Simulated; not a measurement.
Levels about the gap of amorphous In24O37Mg (62 atoms in a cell of 873 Å³, 6.41 g/cm³; zone centre alone, so wide bands show as single levels with stretches between that a denser mesh fills), at the geometry that PBE relaxed, where it gives -1.1 GPa on a denser mesh. The participation number counts the atoms over which a state spreads; weights are charges in smoothed Voronoi cells. The levels come from a single point, so bond lengths are those of that geometry. Method of the levels: PBE, scalar-relativistic without spin-orbit coupling. Sampling: the zone centre alone; Fermi-Dirac width 0.02 eV; no spin polarisation. At PBE the levels at the filled edge of the gap are localised (band-tail or defect states), and the nearest spread-out levels lie 0.6 eV apart at the zone centre. The lowest empty band is wide, so this spacing is a value of this cell at the zone centre alone.

Preparation: random packing, a CHGNet melt and quench, and a DFT relaxation. O atoms were pushed apart under 1.9 Å during the dynamics, to hinder bonds among them. The hot cell started wider than the set density and was brought back towards it in steps. It is the lowest in DFT energy of 2 quenches. It is a model cell: composition and starting density were chosen by hand, and all elements were melted together. No dispersion term was used. Its density started from a set value of 6.41 and ended at 6.41 g/cm³. Cooling (nominally 280 K/ps over its main leg) ran many orders faster than in experiment, which tends to leave more defects and strain. A cell of this size samples the disorder only roughly. The volume was held where the preparation left it and the shape relaxed, at a PBE pressure of -1.1 GPa (tension). Stress components on the final sampling reach 1.2 GPa.

```json
[
 {"E - E(highest filled), eV": "-0.48", "filling": "filled", "participation number": "16.0", "largest on": "O, 3 neighbours", "weight O": "0.94", "weight In": "0.06", "weight Mg": "0.00"},
 {"E - E(highest filled), eV": "-0.42", "filling": "filled", "participation number": "16.5", "largest on": "O, 4 neighbours", "weight O": "0.93", "weight In": "0.06", "weight Mg": "0.00"},
 {"E - E(highest filled), eV": "-0.39", "filling": "filled", "participation number": "18.4", "largest on": "O, 4 neighbours", "weight O": "0.94", "weight In": "0.06", "weight Mg": "0.00"},
 {"E - E(highest filled), eV": "-0.34", "filling": "filled", "participation number": "12.6", "largest on": "O, 3 neighbours", "weight O": "0.94", "weight In": "0.05", "weight Mg": "0.00"},
 {"E - E(highest filled), eV": "-0.26", "filling": "filled", "participation number": "8.6", "largest on": "O, 3 neighbours", "weight O": "0.94", "weight In": "0.06", "weight Mg": "0.00"},
 {"E - E(highest filled), eV": "-0.19", "filling": "filled", "participation number": "6.5", "largest on": "O, 3 neighbours", "weight O": "0.95", "weight In": "0.05", "weight Mg": "0.01"},
 {"E - E(highest filled), eV": "0.00", "filling": "filled", "participation number": "4.0", "largest on": "O, 3 neighbours", "weight O": "0.96", "weight In": "0.04", "weight Mg": "0.00"},
 {"E - E(highest filled), eV": "0.22", "filling": "empty", "participation number": "58.2", "largest on": "O, 3 neighbours", "weight O": "0.55", "weight In": "0.44", "weight Mg": "0.01"},
 {"E - E(highest filled), eV": "3.12", "filling": "empty", "participation number": "32.0", "largest on": "In, 5 neighbours", "weight O": "0.61", "weight In": "0.39", "weight Mg": "0.00"},
 {"E - E(highest filled), eV": "3.20", "filling": "empty", "participation number": "20.8", "largest on": "In, 5 neighbours", "weight O": "0.58", "weight In": "0.42", "weight Mg": "0.00"},
 {"E - E(highest filled), eV": "3.28", "filling": "empty", "participation number": "38.7", "largest on": "In, 5 neighbours", "weight O": "0.61", "weight In": "0.39", "weight Mg": "0.00"},
 {"E - E(highest filled), eV": "3.41", "filling": "empty", "participation number": "40.6", "largest on": "In, 5 neighbours", "weight O": "0.60", "weight In": "0.40", "weight Mg": "0.00"},
 {"E - E(highest filled), eV": "3.57", "filling": "empty", "participation number": "35.3", "largest on": "In, 6 neighbours", "weight O": "0.61", "weight In": "0.38", "weight Mg": "0.00"},
 {"E - E(highest filled), eV": "3.71", "filling": "empty", "participation number": "39.7", "largest on": "In, 5 neighbours", "weight O": "0.62", "weight In": "0.38", "weight Mg": "0.00"}
]
```

Most localised among these is the filled level at +0.00 eV, on a O atom, which has 3 neighbours (In 2.10 Å, In 2.12 Å, In 2.18 Å).
